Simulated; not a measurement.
Output of an unnamed-code run (abridged):

```
WARN basis.ecutwfc = 420 eV, the default
WARN dft: RAYON_NUM_THREADS=1 ignored (pool sized by the plan → 1); use --threads N
Pseudopotentials: kind: paw
Pseudopotential: Cr, paw, valence charge 14
Pseudopotential: O, paw, valence charge 6
Crystal: 10 atoms, lattice volume = 96.622 Å³
Basis set: ecut = 420 eV, 1887 PW (Γ), exchange–correlation on 72×72×72 points (8 copies of the dense FFT grid, shifted against one another)
Bands: 63, of which v1, the nominal top of the filled ones, is band 46 counted from 1 (45 counted from 0)
Symmetry: 12 space group operations
Space group: R-3c (ITA 167), of the structure as read, at distance tolerance 4.6e-5 Å
Magnetic group: BNS 167.103 (UNI 1333), of the structure as read, at distance tolerance 4.6e-5 Å
k-points: 32 of 216
PAW frozen core: Cr, regenerated for the run's functional, and the local potential with it
PAW frozen core: O, regenerated for the run's functional, and the local potential with it
Initial density: superposition of atomic densities (chi_scale 0.1, normalization cell, long waves kept (reshape's long-wave potential 0.00 eV rms))
Starting moments: Σ|m| = 12 μB on 4 of 10 sites
Initial wavefunctions: pseudopotential atomic-orbital guess
Eigensolver: davidson
Functional: x = pbesol(κ = 0.804, μ = 0.12345679012345678), c = pbesol(β = 0.046)
iter 1 solved again at ethr=1.12e-3 eV; its pass at ethr=3.10e-3 eV (dr2=1.03e0 eV) is discarded
SCF iter   1: F=—  HF=-16766.123040 eV  |F-HF|=—  |Δ(HF+E_count)|=         —  Δρ=5.57e-2 (↑5.57e-2 ↓4.29e-2)  dr2=1.04e0  dr2_m=1.54e0  M=12.000 μB ∫|m|=12.203 μB  β_m=0.30  ethr=1.12e-3  ⟨swp⟩=1.0  Hψ=17852  notcnv=0
Mixer restart at iter 1: flushing history
all-band conjugate gradients solve this SCF's bands
preconditioner: auto → Resta (q_TF=auto, 2.706 Å⁻¹)
spin=Collinear: Resta preconditioning applied to the charge; magnetization (m = ρ↑ − ρ↓) channel mixes plain (no charge-response kernel on spin).
SCF iter   2: F=—  HF=-16766.008634 eV  |F-HF|=—  |Δ(HF+E_count)|=   1.14e-1  Δρ=4.06e-2 (↑4.06e-2 ↓3.22e-2)  dr2=6.55e-1  dr2_m=8.21e-1  M=12.000 μB ∫|m|=12.211 μB  β_m=0.65  ethr=1.12e-3  ⟨swp⟩=2.0  Hψ=5110  notcnv=0
   [... lines left out ...]
Mixer restart at iter 8: flushing history
iteration 8: the input's own smearing fills from here on; a Gaussian of 0.0503410645550778 eV has filled iterations ahead of it
SCF iter   9: F=—  HF=-16765.986786 eV  |F-HF|=—  |Δ(HF+E_count)|=   1.73e-6  S|Δr|=    0.00e0  Δρ=6.53e-5 (↑6.53e-5 ↓3.69e-5)  dr2=8.44e-6  dr2_m=2.38e-7  M=12.000 μB ∫|m|=12.206 μB  β_m=0.95  ethr=5.04e-9  ⟨swp⟩=2.0  Hψ=6823  notcnv=0  defer=89
SCF iter  10: F=—  HF=-16765.986785 eV  |F-HF|=—  |Δ(HF+E_count)|=   1.62e-6  S|Δr|=    0.00e0  Δρ=1.41e-5 (↑1.23e-5 ↓1.41e-5)  dr2=5.79e-7  dr2_m=1.24e-9  M=12.000 μB ∫|m|=12.206 μB  β_m=0.92  ethr=5.04e-9  ⟨swp⟩=2.1  Hψ=6316  notcnv=0  defer=89
SCF iter  11: F=-16765.986785 eV  HF=-16765.986785 eV  |F-HF|=2.11e-10  |Δ(HF+E_count)|=   5.26e-8  S|Δr|=    0.00e0  Δρ=5.30e-6 (↑5.30e-6 ↓4.87e-6)  dr2=9.00e-8  dr2_m=5.79e-10  M=12.000 μB ∫|m|=12.206 μB  ethr=1.09e-10  ⟨swp⟩=4.8  Hψ=13956  notcnv=0
SCF 1 converged in 11 iterations: F = -16765.986785 eV  dr2 = 9.00e-8
WARN: an SCF from antiferromagnetic starting moments (3.00, -3.00, -3.00, 3.00, 0.00, 0.00, 0.00, 0.00, 0.00, 0.00 Bohr magnetons, atom by atom) was not made, …
Stability not checked (fill_not_monotonic)
SCF converged after 11 iterations
Magnetization: 12.0000 μB (52.0000 up, 40.0000 down)
Absolute magnetization: 12.2149 μB (∫|ρ↑−ρ↓|, with the PAW one-centre terms)
Spin contamination: 0.0818 ħ² per cell (⟨S²⟩ above its minimum at these occupations)
Per-site moments (μB) at R_I (Å): [(2.407898607253313, 0.8102683745245934), (2.407898607253313, 0.8102683745245939), (2.40789860725331, 0.8102683745245935), (2.4078986072533097, 0.8102683745245935), (0.004038078889232068, 0.8102683745245935), [...]
Free energy (F): -16765.986785 eV
Harris-Foulkes:  -16765.986785 eV  (|F-HF|=2.11e-10)
Internal energy: -16765.986785 eV  (E = F + TS)
E sigma→0 (E₀):  -16765.986785 eV
Fermi energy:    13.160638 eV
Step filling:    the computed levels leave a gap of 0.5982 eV = 11.9 smearing widths
--- Per-component energies (eV) ---
  E_band       = -864.183743
  E_kinetic    = 2205.054053
  E_local      = -7544.097414  (includes V_loc(G=0)·N_el)
  E_nonlocal   = 508.812450
  E_hartree    = 3216.996501
   [... lines left out ...]
--- Stress (GPa, compression-positive) ---
       -2.138633       0.000000       0.000000
       -0.000000      -2.138633      -0.000000
        0.000000      -0.000000      -1.591601
  P = ⅓ Tr σ = -1.9563 GPa (-19.563 kbar)
  The stress holds the Pulay correction. Without it, at fixed plane waves, as pw.x and ABINIT print it: P = -2.4977 GPa
--- Band table (eV; the first three rows and the last of 64) ---
  k-point 0 ↑: bands = ["-60.2817", "-60.2597", "-60.2595", "-60.2411", "-31.8485", "-31.8067", "-31.8067", "-31.8015", "-31.7815", "-31.7815", "-31.6977", "-31.6977", "-31.6885", "-31.6885", "-31.6534", "-31.6461", "-7.8187", "-6.1934", "-6.1934", [...]
  k-point 1 ↑: bands = ["-60.2801", "-60.2615", "-60.2579", "-60.2425", "-31.8471", "-31.8067", "-31.8039", "-31.8027", "-31.7854", "-31.7741", "-31.6990", "-31.6987", "-31.6946", "-31.6868", "-31.6538", "-31.6457", "-7.7003", "-6.2186", "-6.1880", [...]
  k-point 2 ↑: bands = ["-60.2759", "-60.2652", "-60.2549", "-60.2460", "-31.8391", "-31.8117", "-31.8062", "-31.7961", "-31.7901", "-31.7613", "-31.7181", "-31.7025", "-31.6888", "-31.6842", "-31.6538", "-31.6474", "-7.3751", "-6.4902", "-6.1917", [...]
  k-point 31 ↓: bands = ["-57.2829", "-57.2829", "-57.2554", "-57.2554", "-28.8921", "-28.8921", "-28.8795", "-28.8795", "-28.8795", "-28.8795", "-28.7531", "-28.7531", "-28.7531", "-28.7531", "-28.7217", "-28.7217", "-6.8910", "-6.8910", "-6.0207", [...]
```

The structure:

```xyz
10
Lattice="2.4929 1.4393 4.4884 -2.4929 1.4393 4.4884 0.0000 -2.8785 4.4884" Properties=species:S:1:pos:R:3 pbc="T T T"
Cr     0.0000     0.0000     4.7108
Cr     0.0000     0.0000     8.7544
Cr     0.0000     0.0000     2.0218
Cr     0.0000     0.0000    11.4433
O      0.7521    -1.5759     7.8547
O     -0.7521     1.5759     5.6105
O      0.9887     1.4393     7.8547
O     -0.9887    -1.4393     5.6105
O     -1.7408     0.1366     7.8547
O      1.7408    -0.1366     5.6105
```
Moments meant for the start (each program seeds them in its own way; μB, in the order of the atoms Cr Cr Cr Cr O O O O O O): 3.0 3.0 3.0 3.0 0.0 0.0 0.0 0.0 0.0 0.0.

Reconstruct the input of this run.

Other spellings and defaults could give the same log, and not every line can be read from it. The input that was run (DFT, PBEsol, plane waves, PAW files made with PBE):

Unnamed-code input:
```yaml
# Cr2O3
crystal:
  lattice:
    - [2.492863, 1.439255, 4.488376]
    - [-2.492863, 1.439255, 4.488376]
    - [0.000000, -2.878511, 4.488376]
  atoms:
    - { symbol: Cr, position_ang: [-0.000000, -0.000000, 4.710775], spin: 3.0 }
    - { symbol: Cr, position_ang: [-0.000000, -0.000001, 8.754353], spin: 3.0 }
    - { symbol: Cr, position_ang: [-0.000000, -0.000000, 2.021789], spin: 3.0 }
    - { symbol: Cr, position_ang: [-0.000000, -0.000001, 11.443339], spin: 3.0 }
    - { symbol: O, position_ang: [0.752084, -1.575863, 7.854658] }
    - { symbol: O, position_ang: [-0.752084, 1.575862, 5.610470] }
    - { symbol: O, position_ang: [0.988694, 1.439255, 7.854658] }
    - { symbol: O, position_ang: [-0.988694, -1.439256, 5.610470] }
    - { symbol: O, position_ang: [-1.740779, 0.136606, 7.854658] }
    - { symbol: O, position_ang: [1.740779, -0.136607, 5.610470] }
kpoints:
  mp_grid:
    grid: [6, 6, 6]
hamiltonian:
  xc: pbesol
  pseudopotentials:
    paw: { folder: ./paw }
    kind: paw
magnetization:
  spin_polarized: true
scf:
  occupations:
    method: cold
    width: 0.0037 Ry
output:
  forces: true
  eigenvalues: true
  stress: true
```

The starting cell comes from a database of computed structures (which also holds hypothetical and non-ambient phases and stackings), without a prior relaxation at this level. Its lattice was rescaled by a random factor within 2.5 % of one. The magnetic order is the one reached from the typed start; others were not searched systematically. The program warned that, by what it read of turns of the moments, another magnetic order lies lower. The unnamed code's pressure includes its estimate of the finite-basis (Pulay) stress. Without the estimate this run gives -2.50 GPa.

The unnamed code is an electronic-structure program.
